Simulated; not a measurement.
A structure of fcc Rh (1 1 1) on antifluorite Mg2Si (1 1 1) (film strained to the substrate, started from cuts of the bulks and a machine-learned relaxation; slabs Mg8Si4 and Rh15, which can lie off the formulas) off equilibrium:

```
CELL_PARAMETERS angstrom
      4.49948     0.00000     0.03914
     -2.24974     3.89666    -0.08264
     -0.27185    -2.09728    24.29223
ATOMIC_POSITIONS crystal
  Mg 0.69415 0.32886 0.07663
  Mg 0.36520 0.67002 0.08923
  Mg 0.05705 0.05429 0.17067
  Mg 0.74844 0.43813 0.24751
  Mg 0.43945 0.82894 0.32208
  Mg 0.13095 0.21700 0.39954
  Mg 0.82240 0.61159 0.48042
  Mg 0.49453 0.95381 0.49431
  Si 0.02264 0.98479 0.05890
  Si 0.40239 0.74410 0.20789
  Si 0.78529 0.52106 0.36152
  Si 0.16458 0.29773 0.51170
  Rh 0.53597 0.35986 0.58827
  Rh 0.19563 0.69145 0.58861
  Rh 0.86464 0.02212 0.59078
  Rh 0.55975 0.74909 0.68796
  Rh 0.23148 0.08626 0.68801
  Rh 0.89690 0.41780 0.68895
  Rh 0.59631 0.14636 0.78571
  Rh 0.26367 0.47995 0.78646
  Rh 0.92926 0.81371 0.78404
  Rh 0.63065 0.54073 0.88240
  Rh 0.29375 0.87273 0.88216
  Rh 0.96060 0.20389 0.88262
  Rh 0.65659 0.93094 0.98182
  Rh 0.32828 0.26967 0.98081
  Rh 0.99632 0.59865 0.98150
```

The numbers are results of PBE (plane waves to 420 eV, PAW), not measurements. Scalar-relativistic, without spin–orbit coupling; the runs are not spin-polarised. Its k-point mesh 8×8×1, Fermi–Dirac width 0.05 eV.

**Question.** What forces act on the atoms (eV/Å, in the order given), and what is the pressure?

**Answer.** 
| atom | Fx | Fy | Fz |
|---|---|---|---|
| Mg1 | 0.003 | 0.004 | -0.180 |
| Mg2 | -0.008 | 0.013 | 0.257 |
| Mg3 | -0.003 | 0.005 | 0.045 |
| Mg4 | -0.005 | 0.015 | -0.098 |
| Mg5 | 0.004 | -0.021 | 0.113 |
| Mg6 | 0.025 | -0.036 | -0.059 |
| Mg7 | 0.029 | -0.018 | -0.275 |
| Mg8 | -0.019 | 0.009 | 0.187 |
| Si9 | -0.018 | -0.020 | -0.487 |
| Si10 | -0.015 | 0.023 | -0.061 |
| Si11 | -0.029 | 0.052 | 0.092 |
| Si12 | 0.053 | 0.032 | 0.448 |
| Rh13 | 0.063 | 0.014 | 0.353 |
| Rh14 | -0.078 | 0.052 | 0.402 |
| Rh15 | -0.029 | -0.111 | 0.443 |
| Rh16 | 0.149 | 0.183 | 0.175 |
| Rh17 | -0.029 | -0.173 | 0.150 |
| Rh18 | -0.101 | 0.012 | 0.070 |
| Rh19 | -0.003 | 0.010 | -0.032 |
| Rh20 | -0.075 | 0.032 | 0.102 |
| Rh21 | 0.071 | -0.090 | -0.093 |
| Rh22 | -0.123 | -0.167 | -0.141 |
| Rh23 | 0.151 | -0.009 | -0.108 |
| Rh24 | -0.032 | 0.189 | -0.140 |
| Rh25 | -0.075 | -0.020 | -0.372 |
| Rh26 | 0.019 | 0.089 | -0.409 |
| Rh27 | 0.071 | -0.067 | -0.384 |

Pressure: 9.79 GPa.
